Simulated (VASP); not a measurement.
**NaF: transverse stress against strain**

NaF (rock salt, Fm-3m, 12.407 Å³/atom and stress up to 0.12 GPa in the relaxed cell, cube axes along x, y and z) under a strain ε along a cube axis (axis z), the other axes held. PBEsol in VASP (plane waves, PAW), 600 eV, 12×12×12 Γ-centred mesh, Gaussian smearing 0.05 eV; ions are relaxed, or left where forces stay under 0.02 eV/Å, within the symmetry of each cell. Stress is positive for a compressed cell.

Here s stands for strain and y for stress xx.

| strain (%) | stress xx (GPa) |
|---|---|
| -3.00 | ? |
| -1.50 | 0.22 |
| -1.00 | 0.10 |
| -0.50 | -0.01 |
| 0.00 | -0.12 |
| 0.50 | -0.23 |
| 1.00 | -0.33 |
| 1.50 | -0.43 |

### Question
Fit y against s with a straight line, and predict the withheld value at s = -3.00.

### Answer
Means: s 0, y -0.114. About the means, the sum of products is -1.5150 and the sum of squares of s is 7.0000; the slope is their ratio. Least squares gives y = -0.114 - 0.2164·s. Residuals (row less fit): 0.009, -0.002, -0.004, -0.006, -0.008, 0.000, 0.009; standard error 0.008 (degrees of freedom: 5). The slope gives the elastic constant C12 = 21.6 ± 0.3 GPa (± standard error of the fit, which holds the terms cut off). At the withheld row, y = -0.114 - 0.2164 × (-3.0) = 0.535 GPa. The calculation gives 0.57 GPa, 0.035 GPa above the prediction (3.5 % of the range of y in the table). The row lies outside the fitted rows, so this is an extrapolation. From the scatter of the fitted rows alone, a prediction at this place has a standard error of 0.012 GPa, so the miss is 2.9 times that.

A polynomial of degree 2 through the 12 other runs of the series gives 0.57 there, so most of the miss is curvature that the fit leaves out. Rows are the converged runs of the series near zero and its far end, less any whose ions stayed unrelaxed beside relaxed ones; series whose fitted rows scatter by over a few per cent of the range, as at a crossing or softening among them, aren't shown in this form. Most that stay on the fit to the last digits aren't either.
